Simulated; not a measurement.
Subject: the surface energy of the Ru(0001) slab, the mean of its two faces. Reaction: 8 Ru (hcp) → cell A.

A: a slab of Ru (hcp, P6₃/mmc) cut along (0001), 8 atoms, hexagonal cell of 2.72 Å (6.4 Å²), symmetry P-3m1, 14.9 Å thick under 16 Å of vacuum, in-plane vectors held at the crystal's; planes from bottom to top: Ru × 8; all atoms within 0.5 Å of the crystal's sites, so no reconstruction; spin state with PBE: run without spin.

Setting: static, neutral cells (PAW) whose structures rest at the PBE level. The program runs with its default PAW set. Other levels take these structures. The lattices are those relaxed with PBE, so at other levels the solids can be strained, which can shift their values either way. A dispersion term (D3(BJ), or D4 for r2SCAN) was computed beside these levels and is taken off wherever the name lacks it.

Measured surface energy, not of this face alone: 3.04 J/m² (estimated from liquid surface tension; average face; as tabulated in arXiv:1906.07467). It is no value for one ideal face, so it sets the scale and ranks no level.

Question: What do the levels (PBE, LDA, PBEsol, RPBE, r2SCAN) give beside the measured value?

Answer: 
```csv
Functional,computed (J/m²),computed less measured
PBE,2.64,-0.40
LDA,3.21,0.17
PBEsol,3.04,0.00
RPBE,2.40,-0.64
r2SCAN,2.85,-0.19
```

The levels span 0.81 J/m², from RPBE (2.40) to LDA (3.21).
